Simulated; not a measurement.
The parent structure is NbN in the rock salt structure (space group Fm-3m, No. 225; a = 4.422 Å; relaxed with 0.1 eV smearing). Axes: x, y, z lie along the cube axes.

Calculations: unnamed code, PBE, PAW, cutoff 420 eV, spin-orbit coupling left out.

One change was made to it. Results:

| quantity | base | after |
|---|---|---|
| volume per atom | 10.81 Å³ | 10.57 Å³ |
| pressure | 0.0 GPa | 7.6 GPa |
| space group | Fm-3m (No. 225) | I4/mmm (No. 139) |
| energy relative to the base (free energy F) | 0 meV/atom | +12 meV/atom |

Q: Which change produced these results?
(A) uniaxial strain ε_xx = −2.21 %
(B) 2 GPa uniaxial tension along x
(C) uniaxial strain ε_yy = +1.13 %
(D) isotropic strain −1.90 %

A: A, uniaxial strain ε_xx = −2.21 %. For comparison, the energy relative to the base in the other runs: isotropic strain −1.90 % gives +36 meV/atom; 2 GPa uniaxial tension along x gives +0.2 meV/atom; uniaxial strain ε_yy = +1.13 % gives +2.6 meV/atom.

Only the symmetry that the load breaks is released, and stability is untested.
